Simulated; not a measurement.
Consider this model of amorphous Ge28Se28N3.

```xyz
59
Lattice="11.1575 0.2828 -0.7259 0.2828 11.3895 0.0028 -0.7259 0.0028 11.5309" Properties=species:S:1:pos:R:3 pbc="T T T"
Ge     7.5071     4.4086     4.0726
Ge    10.3709     7.5110     1.0381
Ge     1.5135    10.0844     0.3821
Ge     4.1818     4.5476     7.8485
Ge     8.8672     4.1179    10.2670
Ge     4.1195     4.2658     4.0106
Ge     8.1080     9.0966     6.0630
Ge    10.6117     8.0939     8.1302
Ge     3.8240     1.3001     7.4281
Ge     5.0660     1.6804    10.7912
Ge     6.6915     1.4277     8.2145
Ge     7.2689     6.2699     1.3380
Ge    10.3719     0.3480     6.8609
Ge    10.5177     3.6310     1.9532
Ge     0.3987    10.3608     3.7226
Ge     0.6200     4.3244     9.3317
Ge     4.9870    10.4757     9.5120
Ge     1.9658     1.2452    10.1518
Ge     4.3991     7.9878     1.7638
Ge     8.2736    10.9280    10.4437
Ge     8.1857     7.4252     3.4974
Ge     4.8410     6.5790     5.0888
Ge     1.3775     5.1989     5.8262
Ge     5.3075     0.7603     3.9498
Ge     9.0126     0.5400     3.5184
Ge     3.8248     4.3881     0.4700
Ge     1.5924     2.6149     3.8385
Ge     3.4437     8.3089     7.7106
Se     4.9632    10.2596     6.8624
Se     2.4855     5.8527     9.3420
Se     2.5569     7.5075     5.3652
Se     9.1251     1.3927     8.9169
Se    -0.0167     0.3751     1.4915
Se     1.1788     3.8575     0.1376
Se     8.8459     6.4799    -0.5421
Se     0.9740     7.7409     0.2384
Se     3.5089    10.2238     1.7085
Se     5.5436     6.7290     7.5126
Se    10.7831     5.9789     2.9025
Se     5.9113     2.9134     5.3014
Se     1.2424    10.2985     9.5420
Se     1.6308     0.5479     5.0667
Se     5.6786     7.4039    -0.1334
Se     9.5567     2.9074     4.2431
Se     3.0092     6.0654     2.2191
Se     8.2731     9.0238     8.5813
Se     1.0669     2.3965     7.9722
Se     5.7756     8.5132     3.7313
Se     7.8283     0.2212     5.6628
Se    10.6525     9.0198     5.6931
Se     3.5897     2.3181     2.3239
Se     7.0517     0.6212     2.1000
Se     6.7372     3.9610     1.6825
Se     8.9346     9.2451     1.8145
Se     9.6112     5.3929     7.9814
Se     6.0665     3.7390     9.4399
N      3.7542     0.9208     9.3823
N      2.4534     3.9690     4.9015
N      6.2691     0.3408     9.8591
```

All values below come from PBE-D3(BJ), scalar-relativistic without spin-orbit coupling, PAW (unnamed code default set, large-core Se) (plane waves to 420 eV).

The cell was made by melting and quenching with the CHGNet potential and then relaxed with DFT. N atoms were pushed apart under 1.9 Å during the dynamics, to hinder bonds among them. The hot cell started wider than the set density and was brought back towards it in steps. It is the lowest in DFT energy of 3 quenches. It is a model cell: composition and starting density were chosen by hand, and all elements were melted together. The geometry includes D3(BJ) dispersion. Its density started from a set value of 4.92 and ended at 4.88 g/cm³. The simulated quench (nominally 120 K/ps over its main leg) is rapid and tends to freeze in more defects than a deposited or slowly cooled glass has. Values belong to this one cell and scatter from quench to quench. Volume and shape were free in the relaxation.

Cut-offs for bonds: Ge-Ge 2.81 Å, Ge-Se 2.81 Å, Ge-N 2.29 Å, Se-Se 2.81 Å, Se-N 2.29 Å, N-N 1.70 Å. Two atoms other than N that share two N atoms don't count as bonded, nor two that share one unless they lie closer than Ge-Ge 2.57 Å, Ge-Se 2.57 Å, Se-Se 2.57 Å.

Q: Give the coordination numbers, mean bond lengths and angles.

A: 
```
Property                                                                                                        Result
---------------------------------  -----------------------------------------------------------------------------------
Mean coordination of Ge by N       0.39 (19 with 0, 7 with 1, 2 with 2); 76 to Ge and Se besides (Ge-Ge counted twice)
Mean coordination of Se by N                           0.00 (28 with 0); 68 bonds to Ge atoms besides, and none to Se
Mean coordination of N                                                                       3.67 (1 with 3, 2 with 4)
Mean Ge-Se bond                                                                   2.542 Å (spread 0.106 Å, 68 counted)
Mean Ge-N bond                                                                    1.990 Å (spread 0.060 Å, 11 counted)
Mean Ge-Ge bond                                                                    2.635 Å (spread 0.018 Å, 4 counted)
Bond angle at Ge                                                                             mean 101.5°, spread 14.7°
Bond angle at Se                                                                              mean 95.6°, spread 13.6°
Bond angle at N                                                                              mean 110.8°, spread 12.4°
```

Q: List the pairs of like atoms that count as bonded by the rules above.

A: Ge6-Ge22 (2.65 Å), Ge12-Ge21 (2.62 Å), Ge14-Ge27 (2.62 Å), Ge15-Ge25 (2.65 Å).
